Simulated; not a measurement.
## Response to strain in K2S

The parent structure is K2S in the anti-fluorite structure (space group Fm-3m, No. 225; a = 7.3360 Å). Axes: x, y, z lie along the cube axes.

Strains are applied to the cell and any free atomic positions relax; under biaxial strain the out-of-plane vector relaxes too.

The values are results of Kohn–Sham DFT with the PBEsol functional, run with PAW and 420 eV plane waves, no spin-orbit coupling, not measurements.

Notes on the quantities. energy relative to the base: free energy F.

```json
[
 {"biaxial strain, plane normal [111], relaxed out of plane (%)": "0", "energy relative to the base (meV/atom)": "0.0"},
 {"biaxial strain, plane normal [111], relaxed out of plane (%)": "0.42", "energy relative to the base (meV/atom)": "?"},
 {"biaxial strain, plane normal [111], relaxed out of plane (%)": "0.83", "energy relative to the base (meV/atom)": "0.5"},
 {"biaxial strain, plane normal [111], relaxed out of plane (%)": "1.25", "energy relative to the base (meV/atom)": "1.0"},
 {"biaxial strain, plane normal [111], relaxed out of plane (%)": "1.67", "energy relative to the base (meV/atom)": "1.8"},
 {"biaxial strain, plane normal [111], relaxed out of plane (%)": "2.08", "energy relative to the base (meV/atom)": "2.9"},
 {"biaxial strain, plane normal [111], relaxed out of plane (%)": "2.5", "energy relative to the base (meV/atom)": "4.1"}
]
```

Question: Fit ΔE = Aε² + Bε³ (ε in %) to the rows shown and predict the withheld row.

Answer: Least squares on the printed values gives A = 0.659 and B = -0.00033 meV/atom (largest residual 0.1 meV/atom); this predicts 0.1 meV/atom, and the run gives 0.1 meV/atom, in agreement.

Whether these cells are dynamically stable was not tested.
